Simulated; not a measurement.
Results of BLYP (plane waves, PAW) for BeF2 (P3₁21, No. 152).

Numerical settings: plane-wave cutoff 520 eV, 12×12×8 k mesh (along the axes of the cell as run), Fermi–Dirac smearing 0.01 eV, scalar-relativistic PAW data made under PBE.

Cell (measured lattice):

```yaml
crystal:
  lattice:
    - [2.36950, -4.10409, 0.00000]
    - [2.36950, 4.10409, 0.00000]
    - [0.00000, 0.00000, 5.18750]
  atoms:
    - { symbol: Be, position: [0.47000, 0.00000, 0.33333] }
    - { symbol: Be, position: [0.00000, 0.47000, 0.66667] }
    - { symbol: Be, position: [0.53000, 0.53000, 0.00000] }
    - { symbol: F, position: [0.41640, 0.26710, 0.21312] }
    - { symbol: F, position: [0.73290, 0.14930, 0.54645] }
    - { symbol: F, position: [0.85070, 0.58360, 0.87979] }
    - { symbol: F, position: [0.26710, 0.41640, 0.78688] }
    - { symbol: F, position: [0.14930, 0.73290, 0.45355] }
    - { symbol: F, position: [0.58360, 0.85070, 0.12021] }
```

Task: Give the computed band gap and smallest direct gap on the k points sampled.

Result: 
- band gap = 8.54 eV (indirect)
- smallest direct gap on the k points sampled = 8.70 eV

Note: cell and atoms aren't relaxed at this level (largest force component 0.20 eV/Å, pressure 5.0 GPa).

Computed values are for the static lattice.

The program is a first-principles code.
